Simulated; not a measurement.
# Worked sum: surface energy of the InMo2C(0001) slab, the mean of its two faces

This concerns the surface energy of the InMo2C(0001) slab, the mean of its two faces. Reaction: 4 InMo2C (P6₃/mmc) → cell A.

A: a slab of InMo2C (P6₃/mmc) cut along (0001), 16 atoms, hexagonal cell of 3.13 Å (8.5 Å²), symmetry P3m1 within 0.02 Å, 25.7 Å thick under 16 Å of vacuum, in-plane vectors held at the crystal's; planes from bottom to top: (In | Mo | C | Mo) × 4, its two faces unlike (dipole correction applied); all atoms within 0.5 Å of the crystal's sites, in a cell too small to show a reconstruction; the host is a structure built by hand that this text hasn't matched to a measured one; spin state with PBE: run without spin.

Method: PAW, neutral cells at 0 K with nuclei at rest, on structures from PBE. The program runs with its default PAW set. A dispersion term (D3(BJ), or D4 for r2SCAN) was computed beside these levels and is taken off wherever the name lacks it. The runs are scalar-relativistic, without spin-orbit coupling.

Total energies of the cells in eV, at zero smearing width. They compare only within one column; the weights balance every element.

| cell | atoms | weight | PBE |
|---|---|---|---|
| A: InMo2C(0001) slab | 16 | +1 | -63041.50831 |
| InMo2C (P6₃/mmc) | 8 | −2 | -31521.65889 |

PBE: (-63041.50831) − 2 × (-31521.65889) = 1.8095 eV; dividing by 2 × 8.486 Å² and converting at 16.022 J/m² per eV/Å² gives 1.71 J/m².
